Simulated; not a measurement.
For HfO2 (model structure, started from the 3R-MoS2 type, R3m, No. 160, 3 atoms in the primitive cell; a and c are those of the hexagonal cell, which holds three layers), PBE (PAW) gives:

| Property | Value |
|---|---|
| lattice parameter a | 3.119 Å |
| lattice parameter c | 16.967 Å |

### Question
What does PBE-D3(BJ) (PAW) give for the same quantities?

### Answer

- lattice constant a: 3.111 Å (drops by 0.3 %)
- lattice parameter c: 14.456 Å (decreases by 15 %)

Changes are worked out from the printed values.

Unless a cell is named, each level is at its own relaxed cell (PBE 15.88, PBE-D3(BJ) 13.46 Å³/atom).

Levels without +SOC leave out spin–orbit coupling, which shifts energies and cells of such heavy elements.

The program's density-functional and Hartree–Fock values are scalar-relativistic unless marked +SOC, with PAW data made under PBE.

A model structure was made by putting elements into a prototype or built by hand; it is no filed structure, need not be a known phase, and can be a saddle point held by its symmetry.
